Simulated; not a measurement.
Start of a relaxation of zinc blende InAs, (001) cell, strained to AlAs +3.0% (held in plane at the lattice of AlAs strained by +3 %):

```yaml
crystal:
  lattice:
    - [4.17276, 0.00000, 0.00000]
    - [0.00000, 4.17276, 0.00000]
    - [0.00000, 0.00000, 6.38850]
  atoms:
    - { symbol: In, position: [0.00000, 0.00000, 0.00000] }
    - { symbol: As, position: [0.50000, 0.00000, 0.25000] }
    - { symbol: In, position: [0.50000, 0.50000, 0.50000] }
    - { symbol: As, position: [0.00000, 0.50000, 0.75000] }
```

These are PBE (plane waves to 420 eV, PAW) values and carry that method's errors. Spin–orbit coupling is left out. Its k-point mesh 8×8×5, Fermi–Dirac width 0.01 eV.

Held fixed: cell quantities a, b, angles; free forces relaxed under 0.01 eV/Å.

Problem. What does it relax into, and how much energy is released?

Solution. The energy falls by 0.007 eV, and the end has space group I-4m2, which the start had and the run cannot lower.

```yaml
crystal:
  lattice:
    - [4.17276, 0.00000, 0.00000]
    - [0.00000, 4.17276, 0.00000]
    - [0.00000, 0.00000, 6.47970]
  atoms:
    - { symbol: In, position: [0.00000, 0.00000, 0.00000] }
    - { symbol: As, position: [0.50000, 0.00000, 0.25000] }
    - { symbol: In, position: [0.50000, 0.50000, 0.50000] }
    - { symbol: As, position: [0.00000, 0.50000, 0.75000] }
```
